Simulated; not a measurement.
## MgB2: response to strain

Start from MgB2 (space group P6/mmm, No. 191; a = 3.0753 Å, c = 3.5248 Å; relaxed with 0.1 eV smearing). Axes: x lies along a and z along c of the hexagonal cell.

Strains are applied to the cell and any free atomic positions relax.

Method: PBE, PAW, 420 eV (no spin-orbit coupling).

Notes on the quantities. energy relative to the base: free energy F; pressure: mean of the normal stresses, compression positive.

```csv
case,energy relative to the base,pressure,volume per atom
base,0 meV/atom,0.0 GPa,9.62 Å³
uniaxial strain ε_xx = −3.00 %,+12 meV/atom,5.6 GPa,9.33 Å³
uniaxial strain ε_xx = −2.50 %,(withheld),4.6 GPa,9.38 Å³
uniaxial strain ε_xx = −2.00 %,+5.2 meV/atom,3.6 GPa,9.43 Å³
uniaxial strain ε_xx = −1.50 %,+2.9 meV/atom,2.7 GPa,9.48 Å³
uniaxial strain ε_xx = −1.00 %,+1.3 meV/atom,(withheld),9.53 Å³
uniaxial strain ε_xx = +1.00 %,+1.3 meV/atom,-1.7 GPa,9.72 Å³
uniaxial strain ε_xx = +2.00 %,+5.0 meV/atom,(withheld),9.82 Å³
uniaxial strain ε_xx = +2.50 %,+7.8 meV/atom,-4.0 GPa,9.86 Å³
uniaxial strain ε_xx = +3.00 %,+11 meV/atom,(withheld),9.91 Å³
```

Question: What belongs in the blanks?

Answer: 
- uniaxial strain ε_xx = −2.50 %, energy relative to the base: +8.2 meV/atom
- uniaxial strain ε_xx = −1.00 %, pressure: 1.8 GPa
- uniaxial strain ε_xx = +2.00 %, pressure: -3.3 GPa
- uniaxial strain ε_xx = +3.00 %, pressure: -4.7 GPa

Stability against distortions was not tested. All final runs are without spin polarisation.
